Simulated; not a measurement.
Starting structure for SiH3 on the 1x1 (100) surface of rock-salt MgO (cut with top plane Mg + O), one in a 2x2 cell, started at the site 'top Mg'.

Host crystal: rock-salt MgO, with a band gap (PBE, scalar-relativistic without spin-orbit coupling).

```yaml
crystal:
  lattice:
    - [6.01553, 0.00000, 0.00000]
    - [0.00000, 6.01553, 0.00000]
    - [0.00000, 0.00000, 25.50000]
  atoms:
    - { symbol: Mg, position: [0.25000, 0.25000, 0.37584] }
    - { symbol: Mg, position: [0.25000, 0.75000, 0.37584] }
    - { symbol: Mg, position: [0.75000, 0.25000, 0.37584] }
    - { symbol: Mg, position: [0.75000, 0.75000, 0.37584] }
    - { symbol: O, position: [0.00000, 0.00000, 0.37390] }
    - { symbol: O, position: [0.00000, 0.50000, 0.37390] }
    - { symbol: O, position: [0.50000, 0.00000, 0.37390] }
    - { symbol: O, position: [0.50000, 0.50000, 0.37390] }
    - { symbol: Mg, position: [0.00000, 0.00000, 0.45809] }
    - { symbol: Mg, position: [0.00000, 0.50000, 0.45809] }
    - { symbol: Mg, position: [0.50000, 0.00000, 0.45809] }
    - { symbol: Mg, position: [0.50000, 0.50000, 0.45809] }
    - { symbol: O, position: [0.25000, 0.25000, 0.45846] }
    - { symbol: O, position: [0.25000, 0.75000, 0.45846] }
    - { symbol: O, position: [0.75000, 0.25000, 0.45846] }
    - { symbol: O, position: [0.75000, 0.75000, 0.45846] }
    - { symbol: Mg, position: [0.25000, 0.25000, 0.54191] }
    - { symbol: Mg, position: [0.25000, 0.75000, 0.54191] }
    - { symbol: Mg, position: [0.75000, 0.25000, 0.54191] }
    - { symbol: Mg, position: [0.75000, 0.75000, 0.54191] }
    - { symbol: O, position: [0.00000, 0.00000, 0.54154] }
    - { symbol: O, position: [0.00000, 0.50000, 0.54154] }
    - { symbol: O, position: [0.50000, 0.00000, 0.54154] }
    - { symbol: O, position: [0.50000, 0.50000, 0.54154] }
    - { symbol: Mg, position: [0.00000, 0.00000, 0.62416] }
    - { symbol: Mg, position: [0.00000, 0.50000, 0.62416] }
    - { symbol: Mg, position: [0.50000, 0.00000, 0.62416] }
    - { symbol: Mg, position: [0.50000, 0.50000, 0.62416] }
    - { symbol: O, position: [0.25000, 0.25000, 0.62610] }
    - { symbol: O, position: [0.25000, 0.75000, 0.62610] }
    - { symbol: O, position: [0.75000, 0.25000, 0.62610] }
    - { symbol: O, position: [0.75000, 0.75000, 0.62610] }
    - { symbol: Si, position: [0.50000, 0.00000, 0.72492] }
    - { symbol: H, position: [0.73273, 0.00000, 0.74453] }
    - { symbol: H, position: [0.38364, 0.20155, 0.74453] }
    - { symbol: H, position: [0.38364, 0.79845, 0.74453] }
```

Method: PBE (plane waves to 420 eV, PAW).

Model: 36-atom slab, 6.4 Å thick at the start under the adsorbate (thin: gaps and levels are the slab's own), 3x3x1 mesh, Fermi-Dirac 0.01 eV, dipole correction, 16 atoms held, the rest relaxed; symmetry of the start imposed; spin-polarised, no spin-orbit, no U, no dispersion correction. Held atoms (counted from 1): 1, 2, 3, 4, 5, 6, 7, 8, 9, 10, 11, 12, 13, 14, 15, 16.

**Question.** Which atoms move most when this structure relaxes, how far, and what energy is gained?

**Answer.** the energy falls by 0.33 eV. The run ends with a moment of 1.0 μB a cell. At the end it is bonded to 2 Mg. In PBE this state lies 0.08 eV over the lowest of the starts that converged ('bridge Mg-O (span 2.1 Å)'). Moves over a fifth of the largest (Å, atoms counted from 1):

```tsv
atom	Δx	Δy	Δz
H35	1.76	0.01	0.39
H36	1.76	-0.01	0.39
H34	1.44	0.00	-0.70
Si33	1.36	0.00	0.08
```

Path of the relaxation:

```json
[
 {"step": "1", "E − E_final (eV)": "0.332"},
 {"step": "3", "E − E_final (eV)": "0.097"},
 {"step": "5", "E − E_final (eV)": "0.077"},
 {"step": "7", "E − E_final (eV)": "0.065"},
 {"step": "10", "E − E_final (eV)": "0.035"},
 {"step": "12", "E − E_final (eV)": "0.010"},
 {"step": "14", "E − E_final (eV)": "0.002"},
 {"step": "16", "E − E_final (eV)": "0.000"}
]
```
